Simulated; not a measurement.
We look at the formation energy of SnS (Pnma) from the elements. Reaction: S (Fddd) + Sn (white tin) → SnS (Pnma). Negative: the products are lower in energy. The value is per atom of the solid.

SnS (Pnma), 8 atoms in the cell, k-point mesh 8×8×4 on the run's own vectors.
```
CELL_PARAMETERS angstrom
      0.00000     3.99871     0.00000
      0.00000     0.00000     4.26330
     11.14948     0.00000     0.00000
ATOMIC_POSITIONS crystal
  Sn 0.25000 0.38745 0.61833
  Sn 0.75000 0.61255 0.38167
  Sn 0.75000 0.88745 0.88167
  Sn 0.25000 0.11255 0.11833
  S  0.25000 0.02522 0.35298
  S  0.75000 0.97478 0.64702
  S  0.75000 0.52522 0.14702
  S  0.25000 0.47478 0.85298
```

S (Fddd), 32 atoms in the cell, k-point mesh 4×4×4 on the run's own vectors. Conventional cell: a = 10.3249 Å, b = 12.6972 Å, c = 24.3792 Å, α = β = γ = 90.00°.

Sn (white tin, I4₁/amd), 2 atoms in the cell, k-point mesh 22×22×22 on the run's own vectors. Conventional cell: a = 5.863 Å, b = 5.863 Å, c = 3.168 Å, α = 90.00°, β = 90.00°, γ = 90.00°.

Plane-wave PAW calculations with the program, its PAW set soft_1, cutoff 500 eV. The structures are at rest with PBE+D3(BJ); other levels are single points on them, but for the rows marked own geometry. Neutral cells; Fermi-Dirac smearing of at most 0.10 eV in the solids, energies taken to zero width. The lattices are those relaxed with PBE+D3(BJ), so at other levels the solids can be strained, which adds to the spread. Larger cells are relaxed from a start prepared with the learned potential CHGNet, on a coarser mesh till forces fall under 0.03 eV/Å, which some starts already meet. Nuclei at rest; no vibrational terms. Cells are local rest points, mostly with their start's symmetry. Spin-orbit coupling is left out.

Q: Estimate the value that r2SCAN+D4 returns for this input.

A: -0.55 eV/atom, for S (Fddd) + Sn (white tin) → SnS (Pnma).

Q: How does the value move with the functional?

A: 
| Method | value (eV/atom) | less r2SCAN+D4 |
|---|---|---|
| r2SCAN+D4 (own geometry) | -0.57 | -0.02 |

The levels shown span only 0.02 eV/atom, too little to tell them apart.
